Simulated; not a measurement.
The parent structure is TiAl (space group P4/mmm, No. 123; relaxed with 0.1 eV smearing).

```
CELL_PARAMETERS angstrom
      2.82407     0.00000     0.00000
      0.00000     2.82407     0.00000
      0.00000     0.00000     4.07475
ATOMIC_POSITIONS crystal
  Ti 0.00000 0.00000 0.00000
  Al 0.50000 0.50000 0.50000
```

Cartesian axes are those of the cell as printed.

All numbers come from plane-wave PAW DFT at the PBE level (unnamed code 420 eV), no spin-orbit coupling.

For the base:

* **Shortest interatomic distance**: 2.824 Å

One thing is altered: uniaxial strain ε_xx = −2.50 %, all other strain components held at zero, atoms relaxed at fixed cell.

**Question.** Predict the new stress and shortest interatomic distance.

**Answer.** The stress (xx, yy, zz, yz, xz, xy; compression positive) comes out as (5.4, 1.5, 2.2, 0.0, 0.0, 0.0) GPa; the shortest interatomic distance falls by 0.071 Å, from 2.824 Å to 2.753 Å.

Stability against distortions was not tested. The final runs are not spin-polarised.
